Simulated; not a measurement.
A periodic model of liquid or glassy (it is in mid-quench) Ni$_{24}$Si$_{24}$: The frame is taken from the quench, at a set temperature of 1885 K (mean kinetic temperature of the ramp that ends there 1949 K), run with the CHGNet potential and a short-range wall. The volume is set by the preparation, not predicted. It is a model cell: composition and starting density were chosen by hand, and all elements were melted together. Levels lie close to the Fermi energy in this frame, and no moments were tried. The stretch lasted under a few ps.

```yaml
crystal:
  lattice:
    - [8.51230, 0.00000, 0.00000]
    - [0.00000, 8.51230, 0.00000]
    - [0.00000, 0.00000, 8.51230]
  atoms:
    - { symbol: Ni, position: [0.43233, 0.35268, 0.79119] }
    - { symbol: Ni, position: [0.01621, 0.81024, 0.61872] }
    - { symbol: Ni, position: [0.71824, 0.83133, 0.61178] }
    - { symbol: Ni, position: [0.59387, 0.27599, 0.47489] }
    - { symbol: Ni, position: [0.52707, 0.08863, 0.93312] }
    - { symbol: Ni, position: [0.17027, 0.51127, 0.22575] }
    - { symbol: Ni, position: [0.79959, 0.23114, 0.03380] }
    - { symbol: Ni, position: [0.71047, 0.58639, 0.46775] }
    - { symbol: Ni, position: [0.17575, 0.52884, 0.88630] }
    - { symbol: Ni, position: [0.79818, 0.02344, 0.86062] }
    - { symbol: Ni, position: [0.46669, 0.85245, 0.12497] }
    - { symbol: Ni, position: [0.46585, 0.53673, 0.30133] }
    - { symbol: Ni, position: [0.23758, 0.07482, 0.03060] }
    - { symbol: Ni, position: [0.42425, 0.61446, 0.65445] }
    - { symbol: Ni, position: [0.76248, 0.06665, 0.30012] }
    - { symbol: Ni, position: [0.90930, 0.46276, 0.95834] }
    - { symbol: Ni, position: [0.12219, 0.24855, 0.69006] }
    - { symbol: Ni, position: [0.12843, 0.50572, 0.52484] }
    - { symbol: Ni, position: [0.69406, 0.62503, 0.13566] }
    - { symbol: Ni, position: [0.24903, 0.22699, 0.29812] }
    - { symbol: Ni, position: [0.96254, 0.92632, 0.12572] }
    - { symbol: Ni, position: [0.43075, 0.93030, 0.67024] }
    - { symbol: Ni, position: [0.86436, 0.27305, 0.48698] }
    - { symbol: Ni, position: [0.11478, 0.93589, 0.39230] }
    - { symbol: Si, position: [0.63001, 0.10336, 0.67782] }
    - { symbol: Si, position: [0.29887, 0.11907, 0.77810] }
    - { symbol: Si, position: [0.22535, 0.75061, 0.80410] }
    - { symbol: Si, position: [0.92422, 0.48937, 0.38598] }
    - { symbol: Si, position: [0.69429, 0.36671, 0.23887] }
    - { symbol: Si, position: [0.53749, 0.77948, 0.84205] }
    - { symbol: Si, position: [0.52492, 0.06437, 0.20316] }
    - { symbol: Si, position: [0.56227, 0.81163, 0.38098] }
    - { symbol: Si, position: [0.21228, 0.85404, 0.19618] }
    - { symbol: Si, position: [0.65131, 0.40717, 0.95713] }
    - { symbol: Si, position: [0.98543, 0.54880, 0.70681] }
    - { symbol: Si, position: [0.97879, 0.06209, 0.59664] }
    - { symbol: Si, position: [0.36521, 0.31024, 0.04731] }
    - { symbol: Si, position: [0.31011, 0.79063, 0.45235] }
    - { symbol: Si, position: [0.89376, 0.77162, 0.85771] }
    - { symbol: Si, position: [0.37175, 0.60803, 0.06549] }
    - { symbol: Si, position: [0.72875, 0.88694, 0.07869] }
    - { symbol: Si, position: [0.38630, 0.37189, 0.49989] }
    - { symbol: Si, position: [0.29008, 0.09830, 0.51473] }
    - { symbol: Si, position: [0.70771, 0.40582, 0.67841] }
    - { symbol: Si, position: [0.97027, 0.63721, 0.12579] }
    - { symbol: Si, position: [0.97901, 0.21631, 0.25028] }
    - { symbol: Si, position: [0.85349, 0.83379, 0.38375] }
    - { symbol: Si, position: [0.01001, 0.16071, 0.88617] }
```

Calculation: PBE, scalar-relativistic without spin-orbit coupling (plane waves to 420 eV, PAW). Sampling: one k-point at (1/4, 1/4, 1/4); Fermi-Dirac width 0.1 eV; no spin polarisation. One k-point is coarse where levels lie close to the Fermi energy, as here: forces can move by some tenths of an eV/Å on a denser mesh.

Question: What static pressure (without the ions' kinetic part) does the frame have on this sampling and cutoff?

Answer: 6.56 GPa

Question: Predict the force on each atom.

Answer: 
```json
[
 {"atom": "Ni1", "Fx": "0.66", "Fy": "0.57", "Fz": "-0.23"},
 {"atom": "Ni2", "Fx": "-0.21", "Fy": "-1.36", "Fz": "0.50"},
 {"atom": "Ni3", "Fx": "-0.81", "Fy": "0.80", "Fz": "1.06"},
 {"atom": "Ni4", "Fx": "1.84", "Fy": "-1.88", "Fz": "-0.80"},
 {"atom": "Ni5", "Fx": "-0.25", "Fy": "0.20", "Fz": "-0.21"},
 {"atom": "Ni6", "Fx": "0.14", "Fy": "-0.60", "Fz": "0.03"},
 {"atom": "Ni7", "Fx": "0.12", "Fy": "-2.97", "Fz": "2.19"},
 {"atom": "Ni8", "Fx": "-1.08", "Fy": "-0.12", "Fz": "-0.47"},
 {"atom": "Ni9", "Fx": "1.26", "Fy": "-2.40", "Fz": "1.25"},
 {"atom": "Ni10", "Fx": "0.39", "Fy": "-1.96", "Fz": "-1.23"},
 {"atom": "Ni11", "Fx": "-0.27", "Fy": "-3.32", "Fz": "-2.00"},
 {"atom": "Ni12", "Fx": "0.14", "Fy": "-0.32", "Fz": "0.41"},
 {"atom": "Ni13", "Fx": "-0.32", "Fy": "-0.39", "Fz": "0.46"},
 {"atom": "Ni14", "Fx": "0.09", "Fy": "0.36", "Fz": "-0.88"},
 {"atom": "Ni15", "Fx": "-0.07", "Fy": "0.42", "Fz": "0.33"},
 {"atom": "Ni16", "Fx": "0.06", "Fy": "0.76", "Fz": "-1.62"},
 {"atom": "Ni17", "Fx": "-0.43", "Fy": "3.93", "Fz": "-2.60"},
 {"atom": "Ni18", "Fx": "3.57", "Fy": "-0.01", "Fz": "-1.11"},
 {"atom": "Ni19", "Fx": "-0.44", "Fy": "-0.47", "Fz": "-0.01"},
 {"atom": "Ni20", "Fx": "0.33", "Fy": "0.55", "Fz": "-0.87"},
 {"atom": "Ni21", "Fx": "1.99", "Fy": "0.43", "Fz": "0.07"},
 {"atom": "Ni22", "Fx": "-0.22", "Fy": "-1.28", "Fz": "-1.20"},
 {"atom": "Ni23", "Fx": "0.05", "Fy": "-0.75", "Fz": "1.00"},
 {"atom": "Ni24", "Fx": "-1.99", "Fy": "2.34", "Fz": "1.55"},
 {"atom": "Si25", "Fx": "0.36", "Fy": "0.27", "Fz": "-0.67"},
 {"atom": "Si26", "Fx": "1.51", "Fy": "-1.04", "Fz": "3.44"},
 {"atom": "Si27", "Fx": "0.47", "Fy": "2.02", "Fz": "-1.49"},
 {"atom": "Si28", "Fx": "2.15", "Fy": "2.03", "Fz": "-1.88"},
 {"atom": "Si29", "Fx": "-0.53", "Fy": "-0.08", "Fz": "1.04"},
 {"atom": "Si30", "Fx": "1.03", "Fy": "-0.67", "Fz": "1.38"},
 {"atom": "Si31", "Fx": "-0.80", "Fy": "4.12", "Fz": "1.43"},
 {"atom": "Si32", "Fx": "1.25", "Fy": "-0.44", "Fz": "0.05"},
 {"atom": "Si33", "Fx": "0.80", "Fy": "-1.75", "Fz": "-3.52"},
 {"atom": "Si34", "Fx": "-2.30", "Fy": "1.33", "Fz": "-0.96"},
 {"atom": "Si35", "Fx": "-2.08", "Fy": "-0.53", "Fz": "1.39"},
 {"atom": "Si36", "Fx": "-1.23", "Fy": "0.05", "Fz": "-0.01"},
 {"atom": "Si37", "Fx": "-0.33", "Fy": "0.11", "Fz": "0.78"},
 {"atom": "Si38", "Fx": "-0.88", "Fy": "-1.63", "Fz": "2.10"},
 {"atom": "Si39", "Fx": "-0.03", "Fy": "0.05", "Fz": "0.01"},
 {"atom": "Si40", "Fx": "-0.65", "Fy": "0.05", "Fz": "-0.67"},
 {"atom": "Si41", "Fx": "-2.17", "Fy": "0.21", "Fz": "-0.17"},
 {"atom": "Si42", "Fx": "-4.22", "Fy": "2.51", "Fz": "0.83"},
 {"atom": "Si43", "Fx": "0.01", "Fy": "-0.72", "Fz": "-1.12"},
 {"atom": "Si44", "Fx": "-0.33", "Fy": "0.98", "Fz": "0.22"},
 {"atom": "Si45", "Fx": "0.55", "Fy": "1.54", "Fz": "0.40"},
 {"atom": "Si46", "Fx": "1.36", "Fy": "0.02", "Fz": "-0.65"},
 {"atom": "Si47", "Fx": "0.88", "Fy": "-1.01", "Fz": "-0.02"},
 {"atom": "Si48", "Fx": "0.60", "Fy": "0.08", "Fz": "2.47"}
]
```
(forces in eV/Å)
